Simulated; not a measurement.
Start of a relaxation of (Si)1/(Ge)5 zinc blende (111) superlattice on Ge:

```yaml
crystal:
  lattice:
    - [4.07496, 0.00000, 0.00000]
    - [-2.03748, 3.52902, 0.00000]
    - [0.00000, 0.00000, 19.65993]
  atoms:
    - { symbol: Si, position: [0.00000, 0.00000, 0.00000] }
    - { symbol: Si, position: [0.00000, 0.00000, 0.11596] }
    - { symbol: Ge, position: [0.33333, 0.66667, 0.15642] }
    - { symbol: Ge, position: [0.33333, 0.66667, 0.28322] }
    - { symbol: Ge, position: [0.66667, 0.33333, 0.32549] }
    - { symbol: Ge, position: [0.66667, 0.33333, 0.45230] }
    - { symbol: Ge, position: [0.00000, 0.00000, 0.49457] }
    - { symbol: Ge, position: [0.00000, 0.00000, 0.62138] }
    - { symbol: Ge, position: [0.33333, 0.66667, 0.66365] }
    - { symbol: Ge, position: [0.33333, 0.66667, 0.79046] }
    - { symbol: Ge, position: [0.66667, 0.33333, 0.83273] }
    - { symbol: Ge, position: [0.66667, 0.33333, 0.95954] }
```

Calculation: PBE (plane waves to 420 eV, PAW). No spin–orbit coupling. Its k-point mesh 9×9×2, Fermi–Dirac width 0.01 eV.

Held fixed: cell quantities a, b, angles; free forces relaxed under 0.02 eV/Å.

### Question
What does it relax into, and how much energy is released?

### Answer
The energy falls by 0.035 eV, and the end has space group P-3m1, which the start had and the run cannot lower.

```yaml
crystal:
  lattice:
    - [4.07496, 0.00000, 0.00000]
    - [-2.03748, 3.52902, 0.00000]
    - [0.00000, 0.00000, 19.70103]
  atoms:
    - { symbol: Si, position: [0.00000, 0.00000, 0.99795] }
    - { symbol: Si, position: [0.00000, 0.00000, 0.11801] }
    - { symbol: Ge, position: [0.33333, 0.66667, 0.15706] }
    - { symbol: Ge, position: [0.33333, 0.66667, 0.28385] }
    - { symbol: Ge, position: [0.66667, 0.33333, 0.32591] }
    - { symbol: Ge, position: [0.66667, 0.33333, 0.45246] }
    - { symbol: Ge, position: [0.00000, 0.00000, 0.49467] }
    - { symbol: Ge, position: [0.00000, 0.00000, 0.62128] }
    - { symbol: Ge, position: [0.33333, 0.66667, 0.66350] }
    - { symbol: Ge, position: [0.33333, 0.66667, 0.79005] }
    - { symbol: Ge, position: [0.66667, 0.33333, 0.83210] }
    - { symbol: Ge, position: [0.66667, 0.33333, 0.95890] }
```
